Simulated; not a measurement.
Run on CoPt (P4/mmm, 2 atoms in the cell): relaxation of cell and atoms.

Method of the run: PBE (plane waves, PAW).

```yaml
crystal:
  lattice:
    - [2.67116, 0.00000, 0.00000]
    - [0.00000, 2.67116, 0.00000]
    - [0.00000, 0.00000, 3.71591]
  atoms:
    - { symbol: Co, position: [0.00000, 0.00000, 0.00000], spin: 3.0 }
    - { symbol: Pt, position: [0.50000, 0.50000, 0.50000], spin: 1.0 }
```
(The spins are starting values, not results.)

Reference input (self-consistent single point, DFT, PBE, plane waves, default PAW files): basis.ecutwfc = 420 eV; kpoints.mp_grid.grid = 8 8 6; hamiltonian.xc = pbe; hamiltonian.pseudopotentials = {kind: paw}, with the files named one by one; magnetization.spin_polarized = true; scf.occupations.method = methfessel_paxton; scf.occupations.width = 0.1 eV. This run's input differs from it in these lines:

```diff
@@ -26,2 +26,4 @@
     width: 0.1
+relax:
+  cell: {}
 output:
```

The program printed (abridged):

```
   [... SCF lines of the steps left out ...]
relax step   1: F+E_penalty+E_count = -17649.34321244 eV  Δ(F+E_penalty+E_count) = +0.000e0 eV  max|allowed force component| = 2.019e-28 eV/Å  Δτ_max = 0.0000 Å  P = +4.914 GPa  Ω = 26.513 Å³  (17 SCF iters, dr2 threshold 1.00e-7 eV, accepted)
relax step   2: F+E_penalty+E_count = -17649.35050316 eV  Δ(F+E_penalty+E_count) = -7.291e-3 eV  max|allowed force component| = 3.944e-29 eV/Å  Δτ_max = 0.0000 Å  P = -1.636 GPa  Ω = 27.271 Å³  energy of the carried Pulay correction = -5.743e-4 eV  [...]
   [... lines left out ...]
relax step   4: F+E_penalty+E_count = -17649.35170570 eV  Δ(F+E_penalty+E_count) = -1.121e-5 eV  max|allowed force component| = 3.155e-29 eV/Å  Δτ_max = 0.0000 Å  P = +0.001 GPa  Ω = 27.068 Å³  energy of the carried Pulay correction = -4.232e-4 eV  [...]
relax step   5: F+E_penalty+E_count = -17649.35210878 eV  Δ(F+E_penalty+E_count) = -4.031e-4 eV  max|allowed force component| = 2.840e-29 eV/Å  Δτ_max = 0.0000 Å  P = +0.011 GPa  Ω = 27.068 Å³  stress off target by 1.67e-2 GPa  SCF on the basis [...]
basis re-selected at this cell: Δ(F+E_penalty+E_count) = -4.031e-4 eV, ΔP = +0.010 GPa vs the last step
the relaxation is at rest under the 16 symmetry operations that the run kept from its start: a minimum is not shown …
the relaxation's final electronic state is not compared with the one that a single-point calculation of its input finds at the relaxed geometry …
   [... lines left out ...]
Absolute magnetization: 2.5421 μB (∫|ρ↑−ρ↓|, with the PAW one-centre terms)
Free energy (F): -17649.352109 eV
Fermi energy:    20.473047 eV
   [... lines left out ...]
  cell:  # Å, volume = 27.0676 Å³
    - [2.696231567268131, -1.7252516262235188e-34, 6.146208918421285e-34]
    - [5.175754878670557e-34, 2.696231567268131, 8.626258131117593e-34]
    - [9.150112176554208e-34, 1.2000147116792406e-33, 3.7233640517278346]
  atoms:
    - { symbol: Co, position: [5.551115123125783e-17, 5.551115123125783e-17, 6.700105882740352e-36] }
    - { symbol: Pt, position: [0.5, 0.5, 0.5] }
```

The run converged. 

Summary of the result:
- Free energy E − TS (on the zero of these files): -17649.3521 eV
- Fermi level (on the code's own zero): 20.47 eV
- Pressure: 0.01 GPa
- Size of the cell's spin moment: 2.37 μB
- Final cell: a = 2.6962 Å, b = 2.6962 Å, c = 3.7234 Å, α = 90.00°, β = 90.00°, γ = 90.00°
- Final volume per atom: 13.53 Å³
- Relaxation steps: 5

The starting cell comes from a database of computed structures (which also holds hypothetical and non-ambient phases and stackings), without a prior relaxation at this level. Its lattice was rescaled by a random factor within 2.5 % of one. The magnetic order is the one reached from the typed start; others were not searched systematically. The relaxation keeps the symmetry of its start, so its end need not be a minimum. The program's pressure includes its estimate of the finite-basis (Pulay) stress.

Keys are those of the program.
